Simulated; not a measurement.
Consider InP in the zinc blende structure (space group F-43m, No. 216; a = 5.8788 Å).

Now apply this change: Al takes the place of In on all its sites, then cell and atoms are relaxed.

Levels (PAW, earlier PAW set): PBEsol (420 eV, spin-orbit coupling left out); r2SCAN (500 eV, no SOC); HSE06 (420 eV, no spin-orbit coupling); PBEsol+SOC (420 eV, with spin-orbit coupling); HSE06+SOC (420 eV, with spin-orbit coupling).

One geometry, relaxed with PBEsol, under each level:

Notes on the quantities. electron mass: principal values; hole mass: degenerate bands, along [100].

The valence-band top lists the three highest levels at Γ (Kramers pairs under SOC), from the VBM.

| level | band gap | lowest conduction level above the VBM at special points | valence-band top at Γ | electron mass | hole mass | pressure |
|---|---|---|---|---|---|---|
| PBEsol | 1.45 eV | X 1.45 eV; K 2.32 eV; U 2.32 eV; L 2.71 eV | 0.00, 0.00, 0.00 eV | 0.24, 0.24, 0.77 mₑ (at X) | 0.19, 0.54, 0.54 mₑ (at Γ) | 0.0 kbar |
| r2SCAN | 1.92 eV | X 1.92 eV; K 2.80 eV; U 2.80 eV; L 3.30 eV | – | 0.25, 0.25, 0.76 mₑ (at X) | 0.22, 0.54, 0.54 mₑ (at Γ) | 4.0 kbar |
| HSE06 | … | … | – | – | – | – |
| PBEsol+SOC | 1.43 eV | X 1.43 eV; K 2.30 eV; U 2.30 eV; L 2.69 eV | 0.00, 0.00, -0.06 eV | 0.24, 0.24, 0.77 mₑ (at X) | 0.25, 0.54 mₑ (at Γ) | -0.1 kbar |
| HSE06+SOC | … | … | … | – | – | – |

**Question.** Give the withheld HSE06 and HSE06+SOC results.

**Answer.** 
- HSE06, band gap: 2.28 eV
- HSE06, lowest conduction level above the VBM at special points: X 2.28 eV; K 3.19 eV; U 3.19 eV; Γ 4.19 eV
- HSE06+SOC, band gap: 2.25 eV
- HSE06+SOC, lowest conduction level above the VBM at special points: X 2.25 eV; K 3.17 eV; U 3.17 eV; Γ 4.17 eV
- HSE06+SOC, valence-band top at Γ: 0.00, 0.00, -0.06 eV

Single points use the geometry relaxed with PBEsol. Their cutoffs differ, which shifts pressures a little. The hybrids' lists of conduction levels leave out L, which doesn't mean that L lies above Γ. The hybrid gap comes from the SCF mesh plus the semilocal run's edge points and a few special points and is an upper bound. Differences between runs with and without spin-orbit coupling are approximate. Masses are band curvatures over ±0.01 Å⁻¹ around the edge. No phonon test of stability was made.
